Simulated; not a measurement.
# SnS: pressure series

The reference is SnS in the GeS type structure (space group Pnma, No. 62; a = 11.184 Å, b = 3.957 Å, c = 4.443 Å; layered, stacked along the Cartesian x axis).

Cell and atoms are relaxed at each pressure.

Level of theory: r2SCAN+rVV10, no spin-orbit coupling, earlier PAW set.

Task: Only one of these keeps a band gap. Which?
(A) pressure 9 GPa
(B) pressure −2 GPa
(C) pressure 30 GPa

Result: B, pressure −2 GPa. Computed: pressure 9 GPa: zero; pressure −2 GPa: 1.42 eV; pressure 30 GPa: zero

The mesh was chosen for an insulator and is coarse for the gapless case. Load acts through the strain it causes; cell and atoms are relaxed under it. Stability against distortions was not tested. Competing high-pressure phases were not computed. All final runs are without spin polarisation. Along this pressure series the structure jumps between pressure 15 GPa and pressure 22.5 GPa; cells beyond that are another form of it. A zero or small gap of SnS under pressure 9 GPa can be the functional's error rather than a property of the material.
